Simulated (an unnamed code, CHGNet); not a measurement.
For GaSe (P-6m2, No. 187), the machine-learned potential CHGNet-r²SCAN (trained on r²SCAN data) gives:

```
Item                              Result
------------------------------  --------
equilibrium lattice constant a   3.780 Å
lattice parameter c             15.970 Å
```

What does r²SCAN+rVV10 (unnamed code, PAW) give for the same quantities?


- lattice constant a: 3.755 Å (drops by 0.7 %)
- lattice parameter c: 16.067 Å (grows by 0.6 %)

Changes are worked out from the printed values.

Unless a cell is named, each level is at its own relaxed cell (CHGNet-r²SCAN 24.70, r²SCAN+rVV10 24.53 Å³/atom).

The unnamed code's density-functional and Hartree–Fock values are scalar-relativistic unless marked +SOC, with PAW data made under PBE.
